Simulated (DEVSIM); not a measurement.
Device: TaN/ZrO2/n-Si capacitor, at 300 K.

| layer (left to right) | material | thickness (nm) | Nd (cm⁻³) |
|---|---|---|---|
| 1 | ZrO2 | 27.0 | - |
| 2 | Si | 520 | 1.2e18 |

Metal gate on the left, work function 4.4 eV. Fixed charge at the semiconductor interface -1.2e11 cm⁻² (in units of +e); no interface traps.

Constants are typed, rounded textbook-type inputs, not results; the design itself was drawn at random and stands for no fabricated device. Values at 300 K.

```
parameter      ZrO2       Si
-------------  ----  -------
gap (eV)        5.7    1.124
affinity (eV)   2.6     4.05
permittivity     25     11.7
Nc (cm⁻³)         -  2.86e19
Nv (cm⁻³)         -   3.1e19
```

Model (solved in DEVSIM): 1D Poisson equation in equilibrium, Boltzmann statistics, complete ionisation; no quantum confinement or tunnelling. Metal contacts follow the ideal Schottky-Mott rule: no Fermi-level pinning, no interface dipoles.

The substrate doping was swept, all else fixed.

```json
[
 {"substrate doping (cm^-3)": "6e16", "minimum of the low-frequency capacitance (μF/cm²)": "0.0796", "flat-band voltage (V)": "0.21"},
 {"substrate doping (cm^-3)": "1.2e17", "minimum of the low-frequency capacitance (μF/cm²)": "0.110", "flat-band voltage (V)": "0.23"},
 {"substrate doping (cm^-3)": "2.4e17", "minimum of the low-frequency capacitance (μF/cm²)": "0.139", "flat-band voltage (V)": "0.25"},
 {"substrate doping (cm^-3)": "6e17", "minimum of the low-frequency capacitance (μF/cm²)": "?", "flat-band voltage (V)": "0.27"},
 {"substrate doping (cm^-3)": "1.2e18", "minimum of the low-frequency capacitance (μF/cm²)": "0.249", "flat-band voltage (V)": "0.29"},
 {"substrate doping (cm^-3)": "2.4e18", "minimum of the low-frequency capacitance (μF/cm²)": "0.306", "flat-band voltage (V)": "0.31"}
]
```

Problem. What belongs in the gaps?

Solution. 
- 6e17, minimum of the low-frequency capacitance (μF/cm²): 0.195
